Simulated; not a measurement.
**Pressure series in Cr2GaC**

Base system: Cr$_{2}$GaC (space group P6_3/mmc, No. 194; a = 2.8316 Å, c = 12.3827 Å; non-magnetic; a cell from a computed database, its experimental status unchecked).

Cell and atoms are relaxed at each pressure.

The values are results of plane-wave PAW DFT at the PBEsol level (unnamed code 420 eV), without spin-orbit coupling, not measurements.

```json
[
 {"variant": "base", "c/a ratio": "4.373", "density": "7.17 g/cm³"},
 {"variant": "pressure −2 GPa", "c/a ratio": "4.369", "density": "7.10 g/cm³"},
 {"variant": "pressure −1 GPa", "c/a ratio": "4.371", "density": "7.14 g/cm³"},
 {"variant": "pressure 0.3 GPa", "c/a ratio": "4.374", "density": "7.18 g/cm³"},
 {"variant": "pressure 0.7 GPa", "c/a ratio": "4.375", "density": "7.20 g/cm³"},
 {"variant": "pressure 1.5 GPa", "c/a ratio": "4.376", "density": "7.23 g/cm³"},
 {"variant": "pressure 3 GPa", "c/a ratio": "4.380", "density": "7.28 g/cm³"},
 {"variant": "pressure 5 GPa", "c/a ratio": "4.384", "density": "7.34 g/cm³"},
 {"variant": "pressure 7.5 GPa", "c/a ratio": "4.389", "density": "7.42 g/cm³"},
 {"variant": "pressure 10 GPa", "c/a ratio": "4.393", "density": "7.50 g/cm³"}
]
```

Load acts through the strain it causes; cell and atoms are relaxed under it. Stability against distortions was not tested. Competing high-pressure phases were not computed. Starting moments died away, wholly or in part, for the base; another magnetic solution may exist. All final runs are without spin polarisation. Cr2GaC has a high density of states at the Fermi level and may be magnetic at this level.
